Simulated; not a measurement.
Take TaS₂ in the CdI2 type structure (space group P-3m1, No. 164; a = 3.369 Å, c = 5.948 Å; layered, stacked along the Cartesian z axis; relaxed with 0.1 eV smearing) as the base.

Calculations: r2SCAN+rVV10, spin-orbit coupling left out, earlier PAW set.

Base values:

The pressure comes out as 0.0 GPa.

Perturbation: every lattice vector is stretched by 3.02 %; the atoms relax in the strained cell.

Problem. What happens to the energy relative to the base, largest internal atomic displacement and pressure?

Solution. The energy goes up by 26 meV/atom; the largest internal atomic displacement is 0.086 Å; the pressure (mean of the normal stresses, compression positive) goes from zero to -4.2 GPa.

Stability against distortions was not tested. All final runs are without spin polarisation. An odd electron count without spin: TaS2.
